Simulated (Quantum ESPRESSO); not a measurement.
## Short convergence ladders for YB₂ (P6/mmm, 3 atoms in the cell)

```xyz
3
Lattice="3.3173 0.0000 0.0000 -1.6587 2.8729 0.0000 0.0000 0.0000 3.8818" Properties=species:S:1:pos:R:3 pbc="T T T"
Y      0.0000     0.0000     0.0000
B      0.0000     1.9153     1.9409
B      1.6587     0.9576     1.9409
```

Base method: LDA (PZ), GBRV 1.5 ultrasoft (LDA) pseudopotentials (plane waves; Quantum ESPRESSO).

Base settings: ecutwfc = 40 Ry; ecutrho = 320 Ry; occupations = smearing; smearing = fd; degauss = 0.0073499 Ry; potentials = {Y: y_lda_v1.4.uspp.F.UPF, B: b_lda_v1.4.uspp.F.UPF}; K_POINTS = automatic 9 9 8 0 0 0; conv_thr = 1e-10 Ry; mixing_beta = 0.4.

Core times come from one kind of shared machine, to one figure; runs under 30 s give none.

**Zone-centre phonons against the cutoff**

In this ladder: ph.x.tr2_ph = 1e-14; ph.x.fildyn = dyn.G; dynmat.x.fildyn = dyn.G; dynmat.x.asr = simple. Moved along: ecutrho.

The mesh stays at the base's, so the ladder's end is converged at best in this setting alone.

Frequencies are those of the unrelaxed cell, without the LO-TO term of polar crystals.

Only quantities that move along the ladder and can be compared are tabulated.

| ecutwfc | highest zone-centre frequency (cm⁻¹) | lowest optical frequency (cm⁻¹) |
|---|---|---|
| 20 Ry | 588.1 | 342.8 |
| 24 Ry | 587.8 | 338.4 |
| 28 Ry | 602.6 | 330.3 |
| 34 Ry | 595.2 | 331.3 |
| 40 Ry | 594.4 | 332.5 |
| 48 Ry | 594.5 | 332.6 |
| 60 Ry | 593.7 | 332.7 |

Coarsest ecutwfc that holds the lowest optical frequency within 1 cm⁻¹ of the last step, with all finer ones: 40 Ry; the step before is off by 1.4 cm⁻¹.

Coarsest ecutwfc that holds the highest zone-centre frequency within 2 cm⁻¹ of the last step, with all finer ones: 34 Ry; the step before is off by 9.0 cm⁻¹.

Two neighbours can agree and both be off: 20 Ry and 24 Ry differ by 0.3 cm⁻¹ in the highest zone-centre frequency, yet lie about 5.9 cm⁻¹ from the last step.

**Zone-centre phonons against the mesh**

In this ladder: ph.x.tr2_ph = 1e-14; ph.x.fildyn = dyn.G; dynmat.x.fildyn = dyn.G; dynmat.x.asr = simple.

Frequencies are those of the unrelaxed cell, without the LO-TO term of polar crystals.

Only quantities that move along the ladder and can be compared are tabulated.

```tsv
K_POINTS	highest zone-centre frequency (cm⁻¹)	lowest optical frequency (cm⁻¹)	core time / last (rough)
automatic 3 3 3 0 0 0	384.9	295.0	0.07
automatic 5 5 4 0 0 0	606.9	334.5	0.08
automatic 7 7 5 0 0 0	583.5	334.7	0.2
automatic 11 11 8 0 0 0	590.7	331.5	0.3
automatic 17 17 13 0 0 0	573.2	331.4	1
```

Coarsest K_POINTS that holds the highest zone-centre frequency within 5 cm⁻¹: not settled: the last two steps still differ by 17 cm⁻¹, over half the tolerance, so the ladder does not show it.

Coarsest K_POINTS that holds the lowest optical frequency within 5 cm⁻¹ of the last step, with all finer ones: automatic 5 5 4 0 0 0, at about 0.08 of the last step's time; the step before is off by 36 cm⁻¹.

On the base run: the starting cell comes from a database of computed structures (which also holds hypothetical and non-ambient phases and stackings), without a prior relaxation at this level. Its lattice was rescaled by up to half a per cent. In the base run, with a pressure of about -10 GPa the cell is away from its equilibrium volume at this level.
